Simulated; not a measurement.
Take TaS2 in the CdI2 type structure (space group P-3m1, No. 164; layered, stacked along the Cartesian z axis) as the base.

```xyz
3
Lattice="3.2747 0.0000 0.0000 -1.6373 2.8359 0.0000 0.0000 0.0000 5.5877" Properties=species:S:1:pos:R:3 pbc="T T T"
Ta     0.0000     0.0000     0.0000
S      0.0000     1.8906     1.5503
S      1.6373     0.9453     4.0374
```

The other end (x = 1) is TaSi2 (space group P-3m1, No. 164; a hypothetical phase, not in the database extracts checked; no longer layered once relaxed, as Si–Si bonds of 2.55 Å join the former layers): 14.61 Å³/atom, gap zero; this end may not be an ambient phase.

Computed with PBEsol-D3(BJ), no SOC.

Before the change:

```
Property  Value
--------  -----
Band gap   zero
```

Perturbation: a fraction x = 0.375 of the S sites is given to Si, ordered in a cell of 12 atoms (starting symmetry Pm) and fully relaxed.

Starting cell:

```yaml
crystal:
  lattice:
    - [-3.20978, 0.00000, 0.00000]
    - [0.00000, 0.00000, -5.47698]
    - [0.00000, -11.11902, 0.00000]
  atoms:
    - { symbol: Ta, position: [0.00000, 0.00000, 0.00000] }
    - { symbol: Ta, position: [0.50000, 0.00000, 0.75000] }
    - { symbol: Ta, position: [0.00000, 0.00000, 0.50000] }
    - { symbol: Ta, position: [0.50000, 0.00000, 0.25000] }
    - { symbol: S, position: [0.00000, 0.72255, 0.83333] }
    - { symbol: Si, position: [0.50000, 0.72255, 0.58333] }
    - { symbol: S, position: [0.00000, 0.72255, 0.33333] }
    - { symbol: S, position: [0.50000, 0.72255, 0.08333] }
    - { symbol: Si, position: [0.50000, 0.27745, 0.91667] }
    - { symbol: S, position: [0.00000, 0.27745, 0.66667] }
    - { symbol: S, position: [0.50000, 0.27745, 0.41667] }
    - { symbol: Si, position: [0.00000, 0.27745, 0.16667] }
```

Q: What happens to the mixing energy?

A: The mixing energy comes out as +0.13 eV/atom (to 0.01 eV only: unlike meshes or grids) (against an end that may be hypothetical).

Q: What happens to the band gap?

A: The band gap remains zero.

Q: What does the calculation give for the deviation of the volume from the linear after the change?

A: The deviation of the volume from the linear (Vegard-type) interpolation is -5.6 %.

These are small ordered cells, not random alloys; other orderings at the same x differ. Whether these cells are dynamically stable was not tested. The TaS2 base is the undistorted three-atom cell, without the charge-density wave that real 1T-TaS2 forms, so its zero gap holds for that cell only. The final runs are not spin-polarised. An odd electron count without spin: TaS2 and TaSi2. TaSi2 changed shape or symmetry markedly on relaxing and may have left the parent's structure type. The D3 term's C6 switches between coordination references near this geometry, which can add small steps to energies.
